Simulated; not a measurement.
**PBE against r2SCAN: NiSi2, biaxial strain −1.06 %, plane normal [110], relaxed out of plane**

Take NiSi2 (space group Fm-3m, No. 225; a = 5.4459 Å; not spin-polarised; relaxed with 0.1 eV smearing) as the base. Axes: x, y, z lie along the cube axes.

(Cell as relaxed with PBE.)

Levels (PAW): PBE (420 eV, no spin-orbit coupling); r2SCAN (500 eV, no spin-orbit coupling).

Each level relaxes its own structure.

```csv
base,PBE,r2SCAN
volume per atom,13.46 Å³,13.02 Å³
lattice parameter a,10.291 bohr,10.178 bohr
band gap,zero,zero
```

Modification: compressive biaxial strain of 1.06 % in the plane normal to [110], as in epitaxy on a mismatched substrate; the out-of-plane cell vector and the atoms relax.

```tsv
quantity	PBE	r2SCAN
out-of-plane strain	+1.02 %	+0.95 %
pressure (mean of the normal stresses, compression positive)	1.7 GPa	2.0 GPa
```

PBE's out-of-plane strain lies 0.07 % above r2SCAN's; PBE's pressure lies 0.3 GPa below r2SCAN's. Neither level is exact; r2SCAN is the comparison here, not a measurement.

Stability against distortions was not tested. Starting moments died away, wholly or in part, for the base; another magnetic solution may exist. The final runs are not spin-polarised.
